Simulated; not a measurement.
Candidate structures of Ga2O3, relaxed level by level: Ga2O3 (Cmcm, No. 63, 10 atoms in the cell; start mp-13134; a measured phase of this formula has another space group); Ga2O3 (model structure, started from the A-La2O3 type, P-3m1, No. 164, 5 atoms in the cell); Ga2O3 (model structure, started from the Bi2O3 type, P6₃mc, No. 186, 20 atoms in the cell); Ga2O3 (model structure, started from the Bi2Te3 type, R-3m, No. 166, 5 atoms in the cell); corundum Ga2O3 (metastable phase). Levels: LDA (plane waves, PAW), PBEsol (PAW), r²SCAN (plane waves, PAW), r²SCAN+rVV10 (plane waves, PAW).

Question: Which structure has the lowest energy at each level, and how far above it lie the others?

Answer: Lowest: LDA, corundum Ga2O3 (metastable phase); PBEsol, corundum Ga2O3 (metastable phase); r²SCAN, corundum Ga2O3 (metastable phase); r²SCAN+rVV10, corundum Ga2O3 (metastable phase). Energies above the lowest of these candidates, meV/atom:

```
structure                                                                                                             LDA  PBEsol  r²SCAN  r²SCAN+rVV10
--------------------------------------------------------------------------------------------------------------------  ---  ------  ------  ------------
corundum Ga2O3 (metastable phase)                                                                                       0       0       0             0
Ga2O3 (model structure, started from the A-La2O3 type, P-3m1, No. 164, 5 atoms in the cell)                           167     145     161           171
Ga2O3 (model structure, started from the Bi2Te3 type, R-3m, No. 166, 5 atoms in the cell)                             177     148     168           181
Ga2O3 (Cmcm, No. 63, 10 atoms in the cell; start mp-13134; a measured phase of this formula has another space group)  250     245     264           256
Ga2O3 (model structure, started from the Bi2O3 type, P6₃mc, No. 186, 20 atoms in the cell)                            395     375     410           417
```

All these levels agree on the lowest structure.

The cell of corundum Ga2O3, a known metastable phase, was built from the corundum prototype.

Static-lattice energies; unlike cells have unlike k meshes, which leaves some meV/atom of uncertainty, and other structures than these can lie lower.

Note: the relaxation could not lower the start's symmetry, so the cell can be a saddle point above a distorted one.

A model structure was made by putting elements into a prototype or built by hand; it is no filed structure, need not be a known phase, and can be a saddle point held by its symmetry.

A start named mp-… is a Materials Project structure, which need not be a measured phase.
